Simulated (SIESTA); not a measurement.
Short convergence ladders for Bi (R-3m, 2 atoms in the cell)

```yaml
crystal:
  lattice:
    - [4.14499, -2.26363, 0.00000]
    - [4.14499, 2.26363, 0.00000]
    - [2.90880, 0.00000, 3.72073]
  atoms:
    - { symbol: Bi, position: [0.23824, 0.23824, 0.23824] }
    - { symbol: Bi, position: [0.76600, 0.76600, 0.76600] }
```

Base method: GGA PBEsol, numerical atomic orbitals DZP, PseudoDojo PBEsol standard norm-conserving potentials (rewritten from UPF to PSML) (SIESTA 5.4.2).

Base settings: XC.functional = GGA; XC.authors = PBEsol; potentials = PseudoDojo PBEsol standard; PAO.BasisSize = DZP; PAO.EnergyShift = 0.01 Ry; MeshCutoff = 350 Ry; kgrid.MonkhorstPack = 3 3 3; OccupationFunction = MP; OccupationMPOrder = 0; ElectronicTemperature = 100 meV.

Core times come from one kind of shared machine, to one figure; runs under 30 s give none.

**The setting basis size**

Level: DFT, GGA PBEsol, numerical atomic orbitals TZDP, PseudoDojo PBEsol standard norm-conserving potentials (rewritten from UPF to PSML).

Moved along: PAO.BasisSize.

The second cell is the first with its lattice scaled by 0.98.

The mesh stays at the base's, so the ladder's end is converged at best in this setting alone.

The sets are ordered by size and need not be nested.

Bismuth is a semimetal. The gap on the mesh is an artefact of the coarse 3 × 3 × 3 k-mesh, which misses the band edges, and serves here only to show how the levels move with the basis.

Only quantities that move along the ladder and can be compared are tabulated.

| basis (functions) | energy of the compressed cell less the first (meV/atom) | pressure (GPa) | largest difference of a force vector from the last step's (eV/Å) | gap on the mesh (eV) |
|---|---|---|---|---|
| SZ (18) | 27.95 | 0.27 | 0.357 | 1.467 |
| DZ (26) | -8.95 | -2.17 | 0.122 | 1.329 |
| SZP (28) | 27.35 | 0.38 | 0.393 | 1.377 |
| DZP (36) | 20.23 | -0.13 | 0.139 | 1.332 |
| TZP (44) | 12.91 | -0.60 | 0.124 | 1.313 |
| TZDP (54) | 3.70 | -1.27 | 0.000 | 1.345 |

Coarsest basis (functions) that holds the energy of the compressed cell less the first within 2 meV/atom: not settled: the last two steps still differ by 9.2 meV/atom, over half the tolerance, so the ladder does not show it.

Coarsest basis (functions) that holds the forces within 0.02 eV/Å: not settled: the last two steps still differ by 0.12 eV/Å, over half the tolerance, so the ladder does not show it.

Coarsest basis (functions) that holds the gap on the mesh within 0.05 eV: not settled: the last two steps still differ by 0.032 eV, over half the tolerance, so the ladder does not show it.

**The relaxed cell against the cutoff**

On Bi (R-3m, 2 atoms in the cell): atoms on their sites.

In this ladder: MD.TypeOfRun = CG; MD.Steps = 40; MD.MaxForceTol = 0.02 eV/Ang; MD.VariableCell = true; MD.MaxStressTol = 0.05 GPa.

The k-mesh stays at the base's 3 × 3 × 3, so the ladder's end is converged at best in this setting alone.

Only quantities that move along the ladder and can be compared are tabulated.

```csv
MeshCutoff,relaxed volume (Å³/atom),relaxation steps,core time / last (rough)
175 Ry (195 Ry used),34.835,17,0.2
245 Ry (247 Ry used),34.774,18,0.3
298 Ry (305 Ry used),34.757,18,0.3
350 Ry (440 Ry used),34.745,18,0.5
420 Ry (441 Ry used),34.744,19,0.4
525 Ry (558 Ry used),34.746,17,0.4
700 Ry (785 Ry used),34.725,17,1
```

Coarsest MeshCutoff that holds the relaxed volume within 0.069 Å³/atom of the last step, with all finer ones: 245 Ry (247 Ry used), at about 0.3 of the last step's time; the step before is off by 0.11 Å³/atom.

At the lowest cutoff the cell relaxes to a volume 0.3 % larger than at the highest. The small differences between the finer cutoffs may also come from the stress tolerance of 0.05 GPa at which the relaxations stop.

On the base run: the starting cell has typed, rounded lattice constants, without a prior relaxation at this level. Its lattice was rescaled by up to half a per cent. One atom was moved a little off its site on purpose. Spin-orbit coupling is off. Values carry the incompleteness of an atom-centred basis.

Left out of this page: 1 run of the series outside the window shown, repeating another row's setting, or not comparable.
